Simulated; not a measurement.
System: L1₀ (CuAu-type) FePd. Method: r²SCAN+rVV10 (plane waves, PAW).

Run with plane-wave cutoff 560 eV, 20×20×16 k mesh (along the axes of the cell as run), Fermi–Dirac smearing 0.05 eV, spin-polarised with parallel moments, scalar-relativistic PAW data made under PBE.

Energies at three volumes about the minimum:

```tsv
V (Å³/atom)	E − E_lowest (meV/atom)
13.258	3.23
13.528	0.00
13.799	2.98
```

### Question
Fit a parabola by hand: where is the minimum, and what is the bulk modulus?

### Answer
Slopes: (0.00 − 3.23)/(13.528 − 13.258) = -11.963 and (2.98 − 0.00)/(13.799 − 13.528) = 10.996 meV/Å³. Curvature E″ = 2 × (10.996 − (-11.963))/(13.799 − 13.258) = 84.876 meV/Å⁶. From the middle of the first interval, the slope vanishes at V0 = 13.3930 − (-11.963)/84.876 = 13.534 Å³/atom. B = V0 E″ = 13.534 × 84.876 meV/Å³ × 0.1602 GPa per meV/Å³ = 184 GPa. The full Birch–Murnaghan fit to all volumes gives V0 = 13.528 Å³/atom and B0 = 184 GPa.

Shape and atoms are relaxed at each volume.

Note: the bulk modulus comes from volumes at which shape and atoms were relaxed.
